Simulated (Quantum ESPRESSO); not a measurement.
## Short convergence ladders for ScCuS2 (P3m1, 4 atoms in the cell)

```xyz
4
Lattice="3.7492 0.0000 0.0000 -1.8746 3.2469 0.0000 0.0000 0.0000 6.0130" Properties=species:S:1:pos:R:3 pbc="T T T"
Sc     0.0000     0.0000     0.0641
Cu     0.0000     2.1646     2.4083
S      1.8746     1.0823     1.5770
S      0.0000     2.1646     4.6761
```

Base method: LDA (PZ), GBRV 1.5 ultrasoft (LDA) pseudopotentials (plane waves; Quantum ESPRESSO 7.5).

Base settings: ecutwfc = 50 Ry; ecutrho = 400 Ry; occupations = smearing; smearing = fermi-dirac; degauss = 0.00147 Ry; potentials = {Sc: sc_lda_v1.uspp.F.UPF, Cu: cu_lda_v1.2.uspp.F.UPF, S: s_lda_v1.4.uspp.F.UPF}; K_POINTS = automatic 3 3 2 0 0 0; conv_thr = 1e-11 Ry; mixing_beta = 0.7.

The count of work is k-points × plane waves × bands × iterations; it is no time. Core times come from one kind of shared machine, to one figure; runs under 30 s give none.

**The cutoff for other potential files**

Level: DFT, LDA (PW92), plane waves, PseudoDojo standard norm-conserving (LDA) pseudopotentials.

In this ladder: ecutrho = default; pseudopotentials = {Sc: Sc.upf, Cu: Cu.upf, S: S.upf}.

The second cell is the first with its lattice scaled by 0.98.

The mesh stays at the base's, so the ladder's end is converged at best in this setting alone.

Only quantities that move along the ladder and can be compared are tabulated; the gap is left out on so coarse a mesh.

| ecutwfc | free energy less the last step's (meV/atom) | energy of the compressed cell less the first (meV/atom) | pressure (GPa) | largest difference of a force vector from the last step's (eV/Å) | count of work / last | core time / last (rough) |
|---|---|---|---|---|---|---|
| 43 Ry | 11088.92 | -66.31 | -362.56 | 0.219 | 0.16 | – |
| 52 Ry | 3130.77 | -10.81 | -154.40 | 0.047 | 0.17 | – |
| 66 Ry | 243.64 | -27.54 | -26.83 | 0.004 | 0.24 | – |
| 95 Ry | 0.39 | -28.76 | -6.84 | 0.000 | 0.38 | 0.4 |
| 142 Ry | 0.14 | -28.76 | -6.85 | 0.000 | 0.69 | 0.5 |
| 190 Ry | 0.00 | -28.77 | -6.85 | 0.000 | 1.0 | 1 |

Coarsest ecutwfc that holds the forces within 0.02 eV/Å of the last step, with all finer ones: 66 Ry, at 0.24 of the last step's count of work; the step before is off by 0.047 eV/Å.

Coarsest ecutwfc that holds the free energy within 5 meV/atom of the last step, with all finer ones: 95 Ry, at 0.38 of the last step's count of work and about 0.4 of the last step's time; the step before is off by 240 meV/atom.

Coarsest ecutwfc that holds the energy of the compressed cell less the first within 1 meV/atom of the last step, with all finer ones: 95 Ry, at 0.38 of the last step's count of work and about 0.4 of the last step's time; the step before is off by 1.2 meV/atom.

At the lowest cutoff the pressure lies 356 GPa under the last step's, the usual sign of Pulay stress in an incomplete plane-wave basis.

**The density cutoff**

The second cell is the first with its lattice scaled by 0.98.

The mesh stays at the base's, so the ladder's end is converged at best in this setting alone.

Only quantities that move along the ladder and can be compared are tabulated; the gap is left out on so coarse a mesh.

```csv
ecutrho,free energy less the last step's (meV/atom),energy of the compressed cell less the first (meV/atom),pressure (GPa),core time / last (rough)
100 Ry,-8.87,-27.01,-6.35,–
150 Ry,0.06,-27.37,-6.89,–
200 Ry,0.10,-27.33,-6.90,0.2
300 Ry,0.03,-27.35,-6.90,0.3
400 Ry,0.02,-27.36,-6.90,0.4
500 Ry,0.01,-27.36,-6.90,0.5
800 Ry,0.00,-27.35,-6.90,1
```

Coarsest ecutrho that holds the energy of the compressed cell less the first within 0.2 meV/atom of the last step, with all finer ones: 150 Ry; the step before is off by 0.35 meV/atom.

Coarsest ecutrho that holds the free energy within 1 meV/atom of the last step, with all finer ones: 150 Ry; the step before is off by 8.9 meV/atom.

Coarsest ecutrho that holds the pressure within 0.2 GPa of the last step, with all finer ones: 150 Ry; the step before is off by 0.55 GPa.

The energy difference between the two cells stays within 1 meV/atom of the last step's from 100 Ry on, the total only from 150 Ry on: much of the error is common to both cells and cancels.

On the base run: the starting cell comes from a database of computed structures (which also holds hypothetical and non-ambient phases and stackings), without a prior relaxation at this level. Its lattice was rescaled by up to half a per cent. One atom was moved a little off its site on purpose. In the base run, with a pressure of about -7 GPa the cell is away from its equilibrium volume at this level.
